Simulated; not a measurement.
```yaml
crystal:
  lattice:
    - [19.50000, 0.00000, 0.00000]
    - [0.00000, 19.50000, 0.00000]
    - [0.00000, 0.00000, 3.87466]
  atoms:
    - { symbol: Ag, position: [0.28722, 0.28722, 0.00000] }
    - { symbol: Ag, position: [0.28240, 0.39257, 0.50000] }
    - { symbol: Ag, position: [0.28312, 0.50000, 0.00000] }
    - { symbol: Ag, position: [0.28240, 0.60743, 0.50000] }
    - { symbol: Ag, position: [0.28722, 0.71278, 0.00000] }
    - { symbol: Ag, position: [0.39257, 0.28240, 0.50000] }
    - { symbol: Ag, position: [0.39053, 0.39053, 0.00000] }
    - { symbol: Ag, position: [0.39084, 0.50000, 0.50000] }
    - { symbol: Ag, position: [0.39053, 0.60947, 0.00000] }
    - { symbol: Ag, position: [0.39257, 0.71760, 0.50000] }
    - { symbol: Ag, position: [0.50000, 0.28312, 0.00000] }
    - { symbol: Ag, position: [0.50000, 0.39084, 0.50000] }
    - { symbol: Ag, position: [0.50000, 0.50000, 0.00000] }
    - { symbol: Ag, position: [0.50000, 0.60916, 0.50000] }
    - { symbol: Ag, position: [0.50000, 0.71688, 0.00000] }
    - { symbol: Ag, position: [0.60743, 0.28240, 0.50000] }
    - { symbol: Ag, position: [0.60947, 0.39053, 0.00000] }
    - { symbol: Ag, position: [0.60916, 0.50000, 0.50000] }
    - { symbol: Ag, position: [0.60947, 0.60947, 0.00000] }
    - { symbol: Ag, position: [0.60743, 0.71760, 0.50000] }
    - { symbol: Ag, position: [0.71278, 0.28722, 0.00000] }
    - { symbol: Ag, position: [0.71760, 0.39257, 0.50000] }
    - { symbol: Ag, position: [0.71688, 0.50000, 0.00000] }
    - { symbol: Ag, position: [0.71760, 0.60743, 0.50000] }
    - { symbol: Ag, position: [0.71278, 0.71278, 0.00000] }
```

The numbers are results of PBE (plane waves to 420 eV, PAW), not measurements. Mesh 1×1×16. No spin polarisation. One-dimensional cell, images about 11 Å apart. A model structure. It keeps the symmetry and period of its start, so it need not be a minimum against all distortions. Values not marked SOC lack spin–orbit coupling. Buckling under compression is shut out by symmetry and the short period.

Task: Say what this body is, and give its properties.

Result: Bare Ag wire along [100], 25 atoms a period. An idealised model, cut from the bulk lattice.
```
Item                                                                                                                  Result
--------------------------------------------------------------------  ------------------------------------------------------
largest distance between nuclei across the axis                                                                      11.74 Å
energy over the bulk Ag                                                                                        +336 meV/atom
PBE gap                                                                                                 none (under 0.01 eV)
crossings of the Fermi level between Γ and the zone edge (49 points)  11, each for both spins (ideal conductance 11 × 2e²/h)
work function (PBE)                                                                                                  4.10 eV
axial stiffness dF/dε                                                                                                  58 nN
```
